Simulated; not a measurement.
Base system: InP in the zinc blende structure (space group F-43m, No. 216; a = 5.960 Å). Axes: x, y, z lie along the cube axes.

Method: Kohn–Sham DFT with the PBE functional, run with PAW and 420 eV plane waves, without spin-orbit coupling.

Base values:

| Property | Result |
|---|---|
| Valence-band top at Γ | 0.00, 0.00, 0.00 eV |
| Valley order | Γ 0.44 eV; L along ⟨111⟩ 1.38 eV; X along ⟨100⟩ 1.85 eV |

The change: compressive biaxial strain of 2.08 % in the plane normal to [111], as in epitaxy on a mismatched substrate; the out-of-plane cell vector and the atoms relax.

### Question
Predict the new ratio −ε⊥/ε∥, valence-band top at Γ, energy relative to the base and valley order.

### Answer
The ratio −ε⊥/ε∥ amounts to 0.57; the valence-band top at Γ (three highest levels, from the VBM) becomes 0.00, 0.00, -0.23 eV (base: 0.00, 0.00, 0.00 eV); the energy grows by 9.6 meV/atom; the valley order (the lowest conduction-band minima on the path, energy above the VBM, named in the base's zone) changes from Γ 0.44 eV; L along ⟨111⟩ 1.38 eV; X along ⟨100⟩ 1.85 eV to Γ 0.51 eV; L along [1-11] 1.28 eV; L along [111] 1.66 eV; X along [100] 1.67 eV.

The levels and masses belong to the bands next to the band gap. Whether these cells are dynamically stable was not tested.
